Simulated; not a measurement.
System: interstitial H in BeTe (F-43m) (charge state +1). These are PBE, PAW (plane waves to 420 eV) values and carry that method's errors.

Settings: 64 host sites, the relaxed PBE lattice, the Γ point alone, smearing 0.01 eV, spin-restricted, no image-charge correction. Static, classical nuclei. Spin-orbit coupling is left out. The charge state is imposed; whether it is stable for some Fermi level was not computed. Sites that were not tried may lie lower. The order of the sites in energy changes with the mesh.

Barriers: single points on a 2×2×2 k-point mesh shifted by half a step at the bands' geometries.

Relaxed starting cell (atoms counted from 1):

```xyz
65
Lattice="11.3258 0.0000 0.0000 0.0000 11.3258 0.0000 0.0000 0.0000 11.3258" Properties=species:S:1:pos:R:3 pbc="T T T"
Be    -0.3336    -0.3219    -0.3244
Be    -0.0136    -0.0054     5.6618
Be    -0.0140     5.6583    -0.0023
Be    -0.0231     5.6746     5.6765
Be     5.6505    -0.0055    -0.0021
Be     5.6686    -0.0147     5.6794
Be     5.6641     5.6729    -0.0115
Be     5.6540     5.6626     5.6653
Te     1.6376     1.6417     1.6518
Te     1.4034     1.4119     7.0685
Te     1.4030     7.0663     1.4142
Te     1.4058     7.0703     7.0727
Te     7.0574     1.4119     1.4145
Te     7.0635     1.4147     7.0743
Te     7.0608     7.0694     1.4170
Te     7.0666     7.0750     7.0777
Be    -0.0635     2.9153     2.9192
Be    -0.0003     2.8269     8.4722
Be     0.0008     8.4716     2.8296
Be    -0.0309     8.4561     8.4588
Be     5.6721     2.8364     2.8404
Be     5.6531     2.8292     8.4913
Be     5.6530     8.4886     2.8321
Be     5.6437     8.4849     8.4884
Te     1.4201     4.2763     4.2797
Te     1.3981     4.2427     9.9048
Te     1.4000     9.9044     4.2455
Te     1.4165     9.8664     9.8679
Te     7.0745     4.2503     4.2519
Te     7.0655     4.2414     9.9087
Te     7.0666     9.9052     4.2444
Te     7.0546     9.9010     9.9034
Be     2.9142    -0.0504     2.9254
Be     2.8184     0.0080     8.4718
Be     2.8271     5.6794     2.8394
Be     2.8204     5.6619     8.4919
Be     8.4614     0.0087     2.8296
Be     8.4493    -0.0208     8.4603
Be     8.4808     5.6618     2.8321
Be     8.4764     5.6518     8.4878
Te     4.2738     1.4298     4.2852
Te     4.2347     1.4059     9.9044
Te     4.2408     7.0820     4.2516
Te     4.2326     7.0749     9.9093
Te     9.8941     1.4066     4.2456
Te     9.8578     1.4271     9.8687
Te     9.8979     7.0754     4.2438
Te     9.8922     7.0624     9.9033
Be     2.9041     2.9114    -0.0551
Be     2.8291     2.8370     5.6838
Be     2.8184     8.4712     0.0119
Be     2.8208     8.4884     5.6636
Be     8.4618     2.8269     0.0112
Be     8.4803     2.8294     5.6637
Be     8.4469     8.4554    -0.0204
Be     8.4774     8.4851     5.6551
Te     4.2649     4.2731     1.4310
Te     4.2411     4.2504     7.0862
Te     4.2343     9.9042     1.4114
Te     4.2335     9.9049     7.0770
Te     9.8942     4.2426     1.4103
Te     9.8971     4.2417     7.0766
Te     9.8571     9.8663     1.4267
Te     9.8924     9.9010     7.0660
H      0.6669     0.6193     0.7073
```
Cell charge +1.

End state 1 differs by these moves (Å; atoms that move under 0.08 Å are left out):

```
atom  element     Δx     Δy     Δz
----  -------  -----  -----  -----
1          Be   0.00   0.64   0.64
9          Te  -0.22  -0.19  -0.20
17         Be   0.03  -0.06  -0.06
20         Be  -0.03  -0.06  -0.06
28         Te   0.22  -0.20  -0.19
33         Be  -0.10   0.03  -0.08
34         Be   0.09   0.04  -0.06
49         Be  -0.09  -0.06   0.04
51         Be   0.10  -0.08   0.03
65          H   0.00  -1.33  -1.33
```

Q: What is the computed forward and backward barriers to end state 1 (PBE, PAW)?

A: forward 0.15 eV, backward 0.15 eV; at the saddle point atom 65 has neighbours Be at 1.52; 2 Te at 2.04 Å. The check of the saddle point's order was inconclusive, and it lies on a symmetry element of the cell, where a band can be held.
